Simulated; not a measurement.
The starting structures come from a database of crystals and need not be the phases stable at ambient conditions.

```yaml
crystal:
  lattice:
    - [3.56362, 0.00000, 0.00000]
    - [0.00000, 5.92910, 0.00000]
    - [0.00000, 0.00000, 6.99178]
  atoms:
    - { symbol: Ca, position: [0.75000, 0.24907, 0.88814] }
    - { symbol: Ca, position: [0.25000, 0.75093, 0.11186] }
    - { symbol: Ca, position: [0.25000, 0.25093, 0.38814] }
    - { symbol: Ca, position: [0.75000, 0.74907, 0.61186] }
    - { symbol: F, position: [0.75000, 0.47858, 0.16574] }
    - { symbol: F, position: [0.25000, 0.52142, 0.83426] }
    - { symbol: F, position: [0.25000, 0.02142, 0.66574] }
    - { symbol: F, position: [0.75000, 0.97858, 0.33426] }
    - { symbol: F, position: [0.25000, 0.64349, 0.42648] }
    - { symbol: F, position: [0.75000, 0.35651, 0.57352] }
    - { symbol: F, position: [0.75000, 0.85651, 0.92648] }
    - { symbol: F, position: [0.25000, 0.14349, 0.07352] }
```

Space group of this cell: Pnma. The cell is taken as given.

Computed with r2SCAN (plane waves, PAW).

The current runs along the normal of the first two printed vectors; no spin-orbit coupling. Scaled by the factor s: all lengths (ions clamped). The meshes follow the cell: 10×6×6 and 10×6 across at s = 0.98, 8×6×6 and 8×6 across at s = 1.00, 8×6×4 and 8×6 across at s = 1.02.

| s | mean pressure (GPa) | band gap (eV) |
|---|---|---|
| 0.98 | 6.2 | 8.97 |
| 1.00 | -0.5 | 8.69 |
| 1.02 | -5.5 | ? |

Task: Take the slope of the band gap against ln s from the two given rows, extrapolate to s = 1.02, and say what the run there gives.

Result: Slope = (8.97 − 8.69) / ln 0.98 = -13.9 eV. The line gives 8.69 + (-13.9) × ln 1.02 = 8.42 eV. The run gives 8.21 eV, 0.21 eV under the line, 75 % of the predicted step.
